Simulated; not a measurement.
A geometry from early in the relaxation of the (10-11) surface of W2C in its 1x1 cell (cut with top plane W, bottom plane W), outermost plane spacing 0.57 Å in the ideal cut.

```xyz
36
Lattice="5.2424 0.0000 0.0000 -2.6212 6.5901 0.0000 0.0000 0.0000 29.0000" Properties=species:S:1:pos:R:3 pbc="T T T"
W      1.7504     6.4081     8.1810
W      3.5008     2.6052     8.7492
C      2.6212     0.6885     9.0154
W     -0.8708     5.3585     9.2852
C      0.0000     3.4623     9.5638
W      0.8708     1.5660     9.8424
C      2.6212     6.2360    10.1123
W      1.7416     4.3194    10.3785
W      3.4920     0.5165    10.9467
W     -0.8708     3.2803    11.4718
W     -1.7416     6.0674    12.0399
C      2.6212     4.1508    12.3062
W      1.7504     2.2307    12.5760
C      2.6212     0.3345    12.8546
W      0.8708     5.0283    13.1332
C      0.0000     3.1082    13.4031
W      4.3629     1.1916    13.6693
W      3.4920     3.9787    14.2375
W      1.7504     0.1525    14.7625
W      0.8796     2.9396    15.3307
C      0.0000     1.0230    15.5969
W      1.7504     5.6929    15.8668
C      2.6212     3.7967    16.1454
W      3.4920     1.9005    16.4240
C      0.0000     6.5704    16.6939
W     -0.8796     4.6538    16.9600
W      0.8708     0.8509    17.5282
W      1.7504     3.6147    18.0533
W      0.8796     6.4019    18.6215
C      0.0000     4.4852    18.8877
W     -0.8708     2.5651    19.1576
C      0.0000     0.6689    19.4362
W     -1.7504     5.3628    19.7148
C      2.6212     3.4426    19.9846
W      1.7416     1.5260    20.2508
W      0.8708     4.3132    20.8190
```

Model: 36-atom slab, C12W24, 12.6 Å thick at the start, 8x6x1 mesh, Fermi-Dirac 0.1 eV, dipole correction, one frame; held to the start's symmetry, so lower structures may exist; no spin, no spin-orbit, no U.

Question: Which of the free atoms feel forces over three tenths of the largest with PBE, and what are they?

Answer: 

```csv
atom,Fx (eV/Å),Fy,Fz
W1,-0.80,0.63,3.37
W36,0.80,-0.63,-3.37
W2,0.71,-0.72,2.27
W35,-0.71,0.72,-2.27
C3,0.09,0.13,-1.96
C34,-0.09,-0.13,1.96
C5,-0.20,-0.11,-1.78
C32,0.20,0.11,1.78
C7,-0.21,-0.27,-1.00
C30,0.21,0.27,1.00
```
